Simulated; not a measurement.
Carrier properties of WS$_{2}$ (R3m)

Given:

```
WS2
1.0
    1.57872     0.91148     6.04124
   -1.57872     0.91148     6.04124
    0.00000    -1.82295     6.04124
W S
1 2
Cartesian
  0.00000   0.00000   0.01188
  0.00000   0.00000   7.62635
  0.00000   0.00000   4.48116
```

The numbers are results of PBE+D3BJ with spin-orbit coupling, rigid bands (plane waves, PAW), not measurements. Condition of this run: functional PBE, cell relaxed with it. Cell: cell and atoms relaxed with PBE+d3bj.

```yaml
band_gap: 0.78 eV
electron conductivity mass (300 K, dilute): 0.56 (x), 0.56 (y), 0.48 (z) mₑ
hole conductivity mass (300 K, dilute): 0.56 (x), 0.56 (y), 0.86 (z) mₑ
effective density of states N_c (300 K): 2.8e19 cm⁻³
effective density of states N_v (300 K): 1.3e19 cm⁻³
density_of_states_mass_electrons: 1.07 mₑ
density_of_states_mass_holes: 0.65 mₑ
Seebeck coefficient, n-type 1e19 cm⁻³, 300 K: -307 μV/K
Seebeck coefficient, p-type 1e19 cm⁻³, 300 K: 242 μV/K
best p-type power factor at 300 K for τ = 10 fs (best axis; densities from 1e16 to 1e21 cm⁻³ tried, whether or not they can be reached): 3.7 μW/(cm·K²) at 3e19 cm⁻³
```

Rigid bands; masses and Seebeck coefficients take one relaxation time τ for all states and one kind of carrier; polarons and phonon drag are left out. Geometry: cell and atoms relaxed with PBE+D3(BJ).

WS2 (R3m) is not the form stable at room temperature and pressure; it is a metastable, high-pressure, high- or low-temperature or hypothetical form.
